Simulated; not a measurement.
Consider RhSb in the zinc blende structure (space group F-43m, No. 216; a hypothetical phase, not in the database extracts checked; relaxed with 0.1 eV smearing).

```xyz
2
Lattice="0.0000 2.9275 2.9275 2.9275 0.0000 2.9275 2.9275 2.9275 0.0000" Properties=species:S:1:pos:R:3 pbc="T T T"
Sb     1.4637     1.4637     1.4637
Rh     0.0000     0.0000     0.0000
```

Cartesian axes are those of the cell as printed.

Level of theory: DFT with r2SCAN, PAW potentials and a 500 eV plane-wave cutoff, scalar-relativistic without spin-orbit coupling.

The change: a pure shear with ε_xy = ε_yx = -0.0045; the atoms relax in the strained cell.

**Question.** What happens to the energy relative to the base and stress?

**Answer.** The energy hardly moves; the stress (xx, yy, zz, yz, xz, xy; compression positive) amounts to (0.0, 0.0, 0.0, 0.0, 0.0, -0.1) GPa.

The sign of the xy stress shows that it drives the shear further instead of opposing it: at this level the cubic cell is elastically unstable against this shear, held only by its symmetry. No phonon test of stability was made. The final runs are not spin-polarised.
